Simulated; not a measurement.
**ZrN: point defects**

Base system: a 24-atom supercell of ZrN in the rock salt structure (space group Fm-3m, No. 225; a = 4.5947 Å) at its relaxed geometry.

One neutral defect a cell, atoms relaxed at fixed cell.

Calculations: PBE, no spin-orbit coupling.

```tsv
case	largest displacement of a host atom from its site in the perfect cell	pressure
perfect supercell	–	0.0 GPa
H interstitial (started 1.99 Å from the nearest host atom), symmetric start	0.12 Å	2.5 GPa
Li interstitial (started 1.62 Å from the nearest host atom), symmetric start	0.41 Å	9.0 GPa
Mo on a Zr site	0.04 Å	-3.4 GPa
P on a N site, symmetric start	0.13 Å	10.6 GPa
N interstitial (started 1.99 Å from the nearest host atom), symmetric start	0.31 Å	10.3 GPa
```

The cell is small, so the values are those of an ordered compound at a high defect concentration; dilute-limit values will differ. Defects with a symmetric start kept the site's symmetry and may sit on a saddle; the others started slightly shaken. All final runs are without spin polarisation. An odd electron count without spin: Zr12HN12, ZrN, LiZr12N12 and Zr12N13.
